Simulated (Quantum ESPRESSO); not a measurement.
Input and output of a self-consistent single point for Sb (R-3m, 2 atoms in the cell) (Quantum ESPRESSO)

Method: PBEsol, GBRV 1.5 ultrasoft (PBESOL) pseudopotentials (plane waves; Quantum ESPRESSO).

Input as run:

```fortran
&control
 calculation = 'scf'
 prefix = 'sb'
 outdir = './work'
 pseudo_dir = './'
 tprnfor = .true.
 tstress = .true.
/
&system
 ibrav = 0
 nat = 2
 ntyp = 1
 ecutwfc = 40
 ecutrho = 200
 occupations = 'smearing'
 smearing = 'fermi-dirac'
 degauss = 0.0073499
/
&electrons
 conv_thr = 1.0d-9
 mixing_beta = 0.3
/
ATOMIC_SPECIES
Sb   121.7600  sb_pbesol_v1.4.uspp.F.UPF
CELL_PARAMETERS angstrom
   3.97712802    -2.16577498    -0.00000002
   3.97712802     2.16577498    -0.00000002
   2.79773898     0.00000000     3.56100900
ATOMIC_POSITIONS alat
Sb    0.55438685    0.00000000    0.18361026
Sb    1.81986092    0.00000000    0.60272917
K_POINTS automatic
6 6 6  0 0 0
```

Output, abridged:

```
     Message from routine setup:
     using ibrav=0 with symmetry is DISCOURAGED, use correct ibrav instead
     G-vector sticks info
     --------------------
     sticks:   dense  smooth     PW     G-vecs:    dense   smooth      PW
     Sum         983     787    249                19809    14177    2501

     bravais-lattice index     =            0
     lattice parameter (alat)  =       8.5578  a.u.
     unit-cell volume          =     413.9831 (a.u.)^3
     number of atoms/cell      =            2
     number of atomic types    =            1
     number of electrons       =        30.00
     number of Kohn-Sham states=           19
     kinetic-energy cutoff     =      40.0000  Ry
     charge density cutoff     =     200.0000  Ry
     scf convergence threshold =      1.0E-09
     mixing beta               =       0.3000
     number of iterations used =            8  plain     mixing
     Exchange-correlation= SLA  PW   PSX  PSC
                           (   1   4  10   8   0   0   0)

     crystal axes: (cart. coord. in units of alat)
               a(1) = (   0.878227  -0.478245  -0.000000 )
               a(2) = (   0.878227   0.478245  -0.000000 )
               a(3) = (   0.617795   0.000000   0.786339 )

     reciprocal axes: (cart. coord. in units 2 pi/alat)
               b(1) = (  0.569329 -1.045490 -0.447299 )
               b(2) = (  0.569329  1.045490 -0.447299 )
               b(3) = (  0.000000  0.000000  1.271715 )

     ./sb_pbesol_v1.4.uspp.F.UPF
     Pseudo is Ultrasoft + core correction, Zval = 15.0
     Using radial grid of  891 points,  6 beta functions with:
     Q(r) pseudized with  8 coefficients,  rinner =    1.350   1.350   1.350
                                                       1.350   1.350

     atomic species   valence    mass     pseudopotential
     Sb               15.00   121.76000     Sb( 1.00)

      4 Sym. Ops., with inversion, found

   Cartesian axes

     site n.     atom                  positions (alat units)
         1        Sb     tau(   1) = (   0.5543868   0.0000000   0.1836103  )
         2        Sb     tau(   2) = (   1.8198609   0.0000000   0.6027292  )

     number of k points=    68  Fermi-Dirac smearing, width (Ry)=  0.0073
                       cart. coord. in units 2pi/alat
        k(    1) = (   0.0000000   0.0000000   0.0000000), wk =   0.0092593
        k(    2) = (   0.0000000   0.0000000   0.2119526), wk =   0.0185185
        k(    3) = (   0.0000000   0.0000000   0.4239051), wk =   0.0185185
   [... 65 lines left out ...]

     Dense  grid:    19809 G-vectors     FFT dimensions: (  40,  40,  40)

     Smooth grid:    14177 G-vectors     FFT dimensions: (  36,  36,  36)

     Initial potential from superposition of free atoms

     starting charge      28.0000, renormalised to      30.0000

     Self-consistent Calculation

     iteration #  1     ecut=    40.00 Ry     beta= 0.30
     Davidson diagonalization with overlap
     ethr =  1.00E-02,  avg # of iterations =  5.3

     total energy              =    -369.23576389 Ry
     estimated scf accuracy    <       2.05486512 Ry

     iteration #  2     ecut=    40.00 Ry     beta= 0.30
     Davidson diagonalization with overlap
     ethr =  6.85E-03,  avg # of iterations =  1.0

     total energy              =    -369.11474302 Ry
     estimated scf accuracy    <       0.39383740 Ry

     iteration #  3     ecut=    40.00 Ry     beta= 0.30
     Davidson diagonalization with overlap
     ethr =  1.31E-03,  avg # of iterations =  2.0

     total energy              =    -369.20198465 Ry
     estimated scf accuracy    <       0.00600123 Ry

   [... 6 blocks of this kind left out ...]

     iteration # 10     ecut=    40.00 Ry     beta= 0.30
     Davidson diagonalization with overlap
     ethr =  4.26E-11,  avg # of iterations =  2.0

     total energy              =    -369.20226768 Ry
     estimated scf accuracy    <          1.2E-09 Ry

     iteration # 11     ecut=    40.00 Ry     beta= 0.30
     Davidson diagonalization with overlap
     ethr =  4.11E-12,  avg # of iterations =  2.0

     End of self-consistent calculation

          k = 0.0000 0.0000 0.0000 (  1785 PWs)   bands (ev):

   -19.5148 -19.5148 -19.4300 -19.4300 -19.4072 -19.3222 -19.3222 -19.3172
   -19.2450 -19.2450  -2.7729   4.9134   7.8284   8.0897   8.0897  11.9240
    12.5261  12.5261  14.9856

          k = 0.0000 0.0000 0.2120 (  1773 PWs)   bands (ev):

   -19.5045 -19.4998 -19.4251 -19.4215 -19.4007 -19.3291 -19.3277 -19.3229
   -19.2598 -19.2558  -2.4717   3.8050   7.8696   8.0269   8.4704  11.6182
    11.8113  11.8662  14.4096

   [... 66 blocks of this kind left out ...]

     the Fermi energy is     9.8269 ev

!    total energy              =    -369.20226770 Ry
     estimated scf accuracy    <          7.3E-11 Ry
     smearing contrib. (-TS)   =      -0.00074764 Ry
     internal energy E=F+TS    =    -369.20152005 Ry

     The total energy is F=E-TS. E is the sum of the following terms:
     one-electron contribution =    -167.49308427 Ry
     hartree contribution      =     100.03696859 Ry
     xc contribution           =     -87.13385621 Ry
     ewald contribution        =    -214.61154816 Ry

     convergence has been achieved in  11 iterations

     Forces acting on atoms (cartesian axes, Ry/au):

     atom    1 type  1   force =    -0.00137358    0.00000000   -0.00045534
     atom    2 type  1   force =     0.00137358    0.00000000    0.00045534

     Total force =     0.002046     Total SCF correction =     0.000044

          total   stress  (Ry/bohr**3)                   (kbar)     P=       -7.50
  -0.00005304   0.00000000  -0.00000107           -7.80        0.00       -0.16
   0.00000000  -0.00004980   0.00000000            0.00       -7.33        0.00
  -0.00000107   0.00000000  -0.00005016           -0.16        0.00       -7.38

   JOB DONE.
```

The run converged in 11 iterations.

The starting cell has typed, rounded lattice constants, without a prior relaxation at this level. Its lattice was rescaled by up to half a per cent.
